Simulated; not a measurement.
Step 1 of the relaxation of Al on the W site in bcc W, charge 0: positions (Å) and forces (eV/Å). These are PBE, PAW (plane waves to 420 eV) values and carry that method's errors. 4×4×4 shifted k-points, no spin polarisation. The relaxation began from host sites. No random moves were made, so the site's symmetry is held.

```
54
Lattice="9.5529 0.0000 0.0000 0.0000 9.5529 0.0000 0.0000 0.0000 9.5529" Properties=species:S:1:pos:R:3:forces:R:3 pbc="T T T"
Al     0.0000     0.0000     0.0000    0.0000    0.0000    0.0000
W      1.5921     1.5921     1.5921    0.3053    0.3053    0.3053
W      0.0000     0.0000     3.1843    0.0000    0.0000   -0.5273
W      1.5921     1.5921     4.7764    0.0338    0.0338    0.0000
W      0.0000     0.0000     6.3686    0.0000    0.0000    0.5273
W      1.5921     1.5921     7.9607    0.3053    0.3053   -0.3053
W      0.0000     3.1843     0.0000    0.0000   -0.5273    0.0000
W      1.5921     4.7764     1.5921    0.0338    0.0000    0.0338
W      0.0000     3.1843     3.1843    0.0000   -0.0298   -0.0298
W      1.5921     4.7764     4.7764   -0.0275    0.0000    0.0000
W      0.0000     3.1843     6.3686    0.0000   -0.0298    0.0298
W      1.5921     4.7764     7.9607    0.0338    0.0000   -0.0338
W      0.0000     6.3686     0.0000    0.0000    0.5273    0.0000
W      1.5921     7.9607     1.5921    0.3053   -0.3053    0.3053
W      0.0000     6.3686     3.1843    0.0000    0.0298   -0.0298
W      1.5921     7.9607     4.7764    0.0338   -0.0338    0.0000
W      0.0000     6.3686     6.3686    0.0000    0.0298    0.0298
W      1.5921     7.9607     7.9607    0.3053   -0.3053   -0.3053
W      3.1843     0.0000     0.0000   -0.5273    0.0000    0.0000
W      4.7764     1.5921     1.5921    0.0000    0.0338    0.0338
W      3.1843     0.0000     3.1843   -0.0298    0.0000   -0.0298
W      4.7764     1.5921     4.7764    0.0000   -0.0275    0.0000
W      3.1843     0.0000     6.3686   -0.0298    0.0000    0.0298
W      4.7764     1.5921     7.9607    0.0000    0.0338   -0.0338
W      3.1843     3.1843     0.0000   -0.0298   -0.0298    0.0000
W      4.7764     4.7764     1.5921    0.0000    0.0000   -0.0275
W      3.1843     3.1843     3.1843   -0.0637   -0.0637   -0.0637
W      4.7764     4.7764     4.7764    0.0000    0.0000    0.0000
W      3.1843     3.1843     6.3686   -0.0637   -0.0637    0.0637
W      4.7764     4.7764     7.9607    0.0000    0.0000    0.0275
W      3.1843     6.3686     0.0000   -0.0298    0.0298    0.0000
W      4.7764     7.9607     1.5921    0.0000   -0.0338    0.0338
W      3.1843     6.3686     3.1843   -0.0637    0.0637   -0.0637
W      4.7764     7.9607     4.7764    0.0000    0.0275    0.0000
W      3.1843     6.3686     6.3686   -0.0637    0.0637    0.0637
W      4.7764     7.9607     7.9607    0.0000   -0.0338   -0.0338
W      6.3686     0.0000     0.0000    0.5273    0.0000    0.0000
W      7.9607     1.5921     1.5921   -0.3053    0.3053    0.3053
W      6.3686     0.0000     3.1843    0.0298    0.0000   -0.0298
W      7.9607     1.5921     4.7764   -0.0338    0.0338    0.0000
W      6.3686     0.0000     6.3686    0.0298    0.0000    0.0298
W      7.9607     1.5921     7.9607   -0.3053    0.3053   -0.3053
W      6.3686     3.1843     0.0000    0.0298   -0.0298    0.0000
W      7.9607     4.7764     1.5921   -0.0338    0.0000    0.0338
W      6.3686     3.1843     3.1843    0.0637   -0.0637   -0.0637
W      7.9607     4.7764     4.7764    0.0275    0.0000    0.0000
W      6.3686     3.1843     6.3686    0.0637   -0.0637    0.0637
W      7.9607     4.7764     7.9607   -0.0338    0.0000   -0.0338
W      6.3686     6.3686     0.0000    0.0298    0.0298    0.0000
W      7.9607     7.9607     1.5921   -0.3053   -0.3053    0.3053
W      6.3686     6.3686     3.1843    0.0637    0.0637   -0.0637
W      7.9607     7.9607     4.7764   -0.0338   -0.0338    0.0000
W      6.3686     6.3686     6.3686    0.0637    0.0637    0.0637
W      7.9607     7.9607     7.9607   -0.3053   -0.3053   -0.3053
```

The cell's energy here lies 0.090 eV above the relaxed end, reached after 4 steps.
